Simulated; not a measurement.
Base system: AgI in the zinc blende structure (space group F-43m, No. 216; a = 6.450 Å).

Levels (PAW): PBEsol (420 eV, scalar-relativistic without spin-orbit coupling); PBEsol+SOC (420 eV, with spin-orbit coupling).

The geometry is relaxed with PBEsol.

* **PBEsol band gap**: 1.20 eV
* **PBEsol width of the top valence band**: 1.87 eV
* **PBEsol electron mass**: 0.15 mₑ (at Γ)

With PBEsol+SOC at the same geometry, the band gap drops by 0.23 eV to 0.97 eV; the width of the top valence band rises by 0.04 eV, from 1.87 eV to 1.91 eV; the electron mass changes from 0.15 mₑ (at Γ) to 0.14 mₑ (at Γ). The threefold valence maximum splits by Δso ≈ 0.66 eV.

Single points use the geometry relaxed with PBEsol. Differences between runs with and without spin-orbit coupling are approximate. Spin-orbit coupling, missing from the scalar runs, can matter with I. Masses are band curvatures over ±0.01 Å⁻¹ around the edge. Whether these cells are dynamically stable was not tested.
